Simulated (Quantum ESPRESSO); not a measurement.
A self-consistent single point of MgAl₂O₄ (Fd-3m, 14 atoms in the cell) with Quantum ESPRESSO.

Method of the run: RPBE-D3(0), GBRV 1.5 ultrasoft (PBE) pseudopotentials (plane waves; Quantum ESPRESSO).

```yaml
crystal:
  lattice:
    - [0.00000, 4.12989, 4.12989]
    - [4.12989, 0.00000, 4.12989]
    - [4.12989, 4.12989, 0.00000]
  atoms:
    - { symbol: Mg, position: [0.25000, 0.25000, 0.25000] }
    - { symbol: Mg, position: [0.00000, 0.00000, 0.00000] }
    - { symbol: Al, position: [0.12500, 0.62500, 0.62500] }
    - { symbol: Al, position: [0.62500, 0.62500, 0.12500] }
    - { symbol: Al, position: [0.62500, 0.12500, 0.62500] }
    - { symbol: Al, position: [0.62500, 0.62500, 0.62500] }
    - { symbol: O, position: [0.86128, 0.86128, 0.86128] }
    - { symbol: O, position: [0.83384, 0.38872, 0.38872] }
    - { symbol: O, position: [0.86128, 0.86128, 0.41616] }
    - { symbol: O, position: [0.38872, 0.83384, 0.38872] }
    - { symbol: O, position: [0.41616, 0.86128, 0.86128] }
    - { symbol: O, position: [0.38872, 0.38872, 0.38872] }
    - { symbol: O, position: [0.86128, 0.41616, 0.86128] }
    - { symbol: O, position: [0.38872, 0.38872, 0.83384] }
```

Reference input (self-consistent single point, DFT, PBE, plane waves, GBRV 1.5 ultrasoft (PBE) pseudopotentials): ecutwfc = 40 Ry; ecutrho = 200 Ry; occupations = fixed; potentials = {Mg: mg_pbe_v1.4.uspp.F.UPF, Al: al_pbe_v1.uspp.F.UPF, O: o_pbe_v1.2.uspp.F.UPF}; K_POINTS = automatic 6 6 6 0 0 0; nbnd = 42; conv_thr = 1e-09 Ry. This run's input differs from it in these lines:

```diff
@@ -17,2 +17,6 @@
    nbnd = 42
+   input_dft = 'rpbe'
+   vdw_corr = 'grimme-d3'
+   dftd3_version = 3
+   dftd3_threebody = .false.
 /
```

Log, with long lists cut:

```
     Self-consistent Calculation

     iteration #  1     ecut=    40.00 Ry     beta= 0.70

---- Real-time Memory Report at c_bands before calling an iterative solver
           222 MiB given to the printing process from OS
           103 MiB allocation reported by mallinfo(arena+hblkhd)
------------------

     total energy              =    -537.23690235 Ry
     estimated scf accuracy    <       2.88958927 Ry

     iteration #  2     ecut=    40.00 Ry     beta= 0.70

---- Real-time Memory Report at c_bands before calling an iterative solver
           309 MiB given to the printing process from OS
   [... lines left out ...]

---- Real-time Memory Report at c_bands before calling an iterative solver
           320 MiB given to the printing process from OS
           156 MiB allocation reported by mallinfo(arena+hblkhd)
------------------

     total energy              =    -538.48000267 Ry
     estimated scf accuracy    <       0.00000004 Ry

     iteration # 10     ecut=    40.00 Ry     beta= 0.70

---- Real-time Memory Report at c_bands before calling an iterative solver
           321 MiB given to the printing process from OS
           157 MiB allocation reported by mallinfo(arena+hblkhd)
------------------
     End of self-consistent calculation

     highest occupied, lowest unoccupied level (ev):     5.9314   10.9447

!    total energy              =    -538.48000268 Ry
     estimated scf accuracy    <          5.0E-10 Ry

     DFT-D3 Dispersion         =      -0.29828135 Ry

     convergence has been achieved in  10 iterations

     Forces acting on atoms (cartesian axes, Ry/au):

     atom    1 type  1   force =     0.00000000   -0.00000000    0.00000000
     atom    2 type  1   force =     0.00000000    0.00000000    0.00000000
     atom    3 type  2   force =     0.00000000   -0.00000000   -0.00000000
     atom    4 type  2   force =     0.00000000   -0.00000000   -0.00000000
     atom    5 type  2   force =     0.00000000    0.00000000   -0.00000000
     atom    6 type  2   force =     0.00000000   -0.00000000    0.00000000
   [... lines left out ...]
     Total force =     0.002394     Total SCF correction =     0.000057
   [... lines left out ...]

     DFT-D3 dispersion Force =     0.003349

          total   stress  (Ry/bohr**3)                   (kbar)     P=      -63.00
  -0.00042823   0.00000000   0.00000000          -63.00        0.00        0.00
   0.00000000  -0.00042823   0.00000000            0.00      -63.00        0.00
   0.00000000   0.00000000  -0.00042823            0.00        0.00      -63.00

   JOB DONE.
```

The run converged in 10 iterations. Against the reference run the pressure goes from -5.08 to -6.30 GPa, the largest force goes from 0.042 to 0.022 eV/Å and the gap on the mesh goes from 4.839 to 5.013 eV.

The starting cell comes from a database of computed structures (which also holds hypothetical and non-ambient phases and stackings), without a prior relaxation at this level. Its lattice was rescaled by a random factor within 2.5 % of one. With a pressure of about -6 GPa the cell is away from its equilibrium volume at this level.

Cost on one core of a shared machine: roughly 80 s.
